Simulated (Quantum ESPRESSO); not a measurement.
**One base run on MoTe2 (P6_3/mmc, 6 atoms in the cell) and variants with one or two settings moved**

```
MoTe2
1.0
    3.45277     0.00000     0.00000
   -1.72638     2.99018     0.00000
    0.00000     0.00000    13.69336
Te Mo
4 2
Direct
  0.33333   0.66667   0.87900
  0.66667   0.33333   0.37900
  0.66667   0.33333   0.12100
  0.33333   0.66667   0.62100
  0.33333   0.66667   0.25000
  0.66667   0.33333   0.75000
```

Base run A: PBEsol, GBRV 1.5 ultrasoft (PBESOL) pseudopotentials run with Quantum ESPRESSO, self-consistent single point.

Its settings: ecutwfc = 40 Ry; ecutrho = 320 Ry; occupations = smearing; smearing = gauss; degauss = 0.00147 Ry; potentials = {Te: te_pbesol_v1.uspp.F.UPF, Mo: mo_pbesol_v1.uspp.F.UPF}; K_POINTS = automatic 8 8 2 1 1 1; conv_thr = 1e-10 Ry.

The starting cell has typed, rounded lattice constants, without a prior relaxation at this level. Its lattice was rescaled by a random factor within 2.5 % of one. Spin polarisation is off. In the base run, with a pressure of about 7 GPa the cell is away from its equilibrium volume at this level.

ΔF is the free energy per atom less that of run A. A dash stands where there is no value to compare (another energy zero or no entropy term, no result, no spin, no clean gap, or a mesh too coarse for one). Absolute energies have different zeros for different potentials, functionals, Hubbard and dispersion terms and are not compared across them.

```tsv
run	change	ΔF (meV/atom)	pressure (GPa)	largest force (eV/Å)	k-points
A	base	0.00	6.73	0.960	20
B	lattice scaled by 1.015	-26.2	1.23	0.248	20
C	pseudopotentials: {Te: te_pbesol_v1.uspp.F.UPF, Mo: mo_pbesol_v1.uspp.F.UPF} → {Te: te_pbe_v1.uspp.F.UPF, Mo: mo_pbe_v1.uspp.F.UPF}; input_dft: default → revpbe [revPBE]	–	12.46	1.276	20
D	K_POINTS: automatic 8 8 2 1 1 1 → automatic 5 5 2 1 1 1	-0.11	6.73	0.960	9
E	nbnd: default → 90	0.00	6.73	0.960	20
F	nosym: default → true	0.00	6.73	0.960	64
G	pseudopotentials: {Te: te_pbesol_v1.uspp.F.UPF, Mo: mo_pbesol_v1.uspp.F.UPF} → {Te: te_pbe_v1.uspp.F.UPF, Mo: mo_pbe_v1.uspp.F.UPF}; input_dft: default → vdw-df-obk8 [optB88-vdW]	–	12.14	1.386	20
H	diago_david_ndim: default → 4	0.00	6.73	0.960	20
```

Run F against A: The free energy is nearly the same (within 1 meV/atom), the pressure stays at 6.73 GPa and the largest force stays at 0.960 eV/Å.

Run D against A: The free energy hardly moves (within 1 meV/atom), the pressure stays at 6.73 GPa and the largest force stays at 0.960 eV/Å.

Run B against A: The free energy drops by 26.2 meV/atom, the pressure goes from 6.73 to 1.23 GPa and the largest force goes from 0.960 to 0.248 eV/Å.
